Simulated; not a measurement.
```
CELL_PARAMETERS angstrom
      5.40535     0.00000    -0.01221
      0.00000     8.97803     0.00000
     -0.00639     0.00000     4.83264
ATOMIC_POSITIONS crystal
  Ti 0.57748 0.36679 0.28483
  Ti 0.56435 0.88477 0.30386
  Si 0.90709 0.37187 0.78705
  Ti 0.92432 0.87787 0.79696
  Si 0.40709 0.12813 0.78705
  Ti 0.42432 0.62213 0.79696
  Ti 0.07748 0.13321 0.28483
  Ti 0.06435 0.61523 0.30386
  O  0.87571 0.47449 0.09730
  O  0.86837 0.99141 0.13606
  O  0.65354 0.48397 0.62797
  O  0.62258 0.00076 0.63681
  O  0.15354 0.01603 0.62797
  O  0.12258 0.49924 0.63681
  O  0.37571 0.02551 0.09730
  O  0.36837 0.50859 0.13606
  O  0.38270 0.23431 0.48260
  O  0.35852 0.73670 0.46788
  O  0.13958 0.24614 0.94354
  O  0.12578 0.73843 0.97114
  O  0.63958 0.25386 0.94354
  O  0.62578 0.76157 0.97114
  O  0.88270 0.26569 0.48260
  O  0.85852 0.76330 0.46788
```

Method: PBE (plane waves to 420 eV, PAW). Spin–orbit coupling is left out; the runs are not spin-polarised; PBE gaps are too small against experiment. Its k-point mesh 4×2×4, Fermi–Dirac width 0.01 eV.

**Question.** Give the composition and order of this alloy cell, and its volume, bond lengths and gap.

**Answer.** A 24-atom cell of (Si,Ti)O2 started in the polar orthorhombic (Pca2_1) structure, site fractions Si 0.250, Ti 0.750, short-range order 0.00 among the nearest mixed sites of the first mixed sublattice (0 is random, a negative value favours unlike neighbours), space group Pc at the end.
The volume per atom comes out as 9.77 Å³ and the O–Ti bonds (within 1.22 times the sum of covalent radii) is 1.980 Å on average, from 1.846 to 2.114 (36). The O–Si bonds (within 1.22 times the sum of covalent radii) is 1.829 Å on average, from 1.758 to 1.948 (12) and the check of the structure type is not passed: over a tenth of the atoms count other neighbours than the ideal type within 1.2 times their shortest bond (scaled by covalent radii), so no mixing enthalpy is given. The PBE gap over the mesh and listed points off it is 2.30 eV.
